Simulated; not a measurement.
# PBE-D3(BJ) against PBEsol-D3(BJ): PbI2, I → Sb

The parent structure is PbI₂ in the CdI2 type structure (space group P-3m1, No. 164; a = 4.5590 Å, c = 6.9727 Å).

(Cell as relaxed with PBE-D3(BJ).)

Levels (PAW): PBE-D3(BJ) (420 eV, no SOC); PBEsol-D3(BJ) (420 eV, no spin-orbit coupling).

Each level relaxes its own structure.

```json
[
 {"base": "volume per atom", "PBE-D3(BJ)": "41.84 Å³", "PBEsol-D3(BJ)": "38.35 Å³"},
 {"base": "lattice parameter a", "PBE-D3(BJ)": "4.559 Å", "PBEsol-D3(BJ)": "4.439 Å"},
 {"base": "band gap", "PBE-D3(BJ)": "2.18 eV", "PBEsol-D3(BJ)": "1.92 eV"}
]
```

Now apply this change: Sb takes the place of I on all its sites; the structure is relaxed again.

```csv
quantity,PBE-D3(BJ),PBEsol-D3(BJ)
c/a ratio,1.363,1.355
lattice parameter a,4.251 Å,4.187 Å
band gap,zero,zero
```

PBE-D3(BJ)'s c/a ratio lies 0.008 above PBEsol-D3(BJ)'s; PBE-D3(BJ)'s lattice parameter a lies 0.064 Å above PBEsol-D3(BJ)'s (1.5 %); the two agree on the band gap. Neither level is exact; PBEsol-D3(BJ) is the comparison here, not a measurement.

Spin-orbit coupling, missing from the scalar runs, can matter with I and Pb. Stability against distortions was not tested. As relaxed here, PbSb2 is a hypothetical phase, not in the database extracts checked. All final runs are without spin polarisation.
